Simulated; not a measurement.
Start from BPO4 (space group I-4, No. 82).

```
BPO4
1.0
   -2.18926     2.18926     3.33335
    2.18926    -2.18926     3.33335
    2.18926     2.18926    -3.33335
B P O
1 1 4
Direct
  0.25000   0.75000   0.50000
  0.00000   0.00000   0.00000
  0.26474   0.38626   0.39704
  0.61374   0.01078   0.87848
  0.98922   0.86770   0.60296
  0.13230   0.73526   0.12152
```

All numbers come from PBEsol, PAW, 420 eV (no spin-orbit coupling).

Before the change:

The pressure comes out as 0.00 GPa.

Modification: the cell is scaled by 0.9960 in all directions, atoms relaxed at fixed cell.

How does this affect the pressure?

The pressure (mean of the normal stresses, compression positive) goes from zero to 0.75 GPa.

How does this affect the energy relative to the base?

The energy increases by 0.3 meV/atom.

The cells carry an imposed strain or load. Whether these cells are dynamically stable was not tested.
